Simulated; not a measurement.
```
Rh
1.0
    2.70960     0.00000     0.00000
   -1.35480     2.34658     0.00000
    0.00000     0.00000    22.12661
Rh
10
Cartesian
  0.00000   0.00000  -0.00162
  0.00000   1.56439   2.21724
  0.00000   3.12878   4.42431
  0.00000   0.00000   6.63792
  0.00000   1.56439   8.85065
  0.00000   3.12878  11.06337
  0.00000   0.00000  13.27698
  0.00000   1.56439  15.48405
  0.00000   3.12878  17.70291
  0.00000   1.56439  19.91395
```

All values below come from PBE (plane waves to 420 eV, PAW). Spin–orbit coupling is left out. Its k-point mesh 27×27×5, Fermi–Dirac width 0.1 eV.

Question: This stack holds a planar fault. Which, and at what energy?

Answer: 1 × extrinsic fault in 3C of Rh, layers hccccccchc; about 195 mJ/m² each.
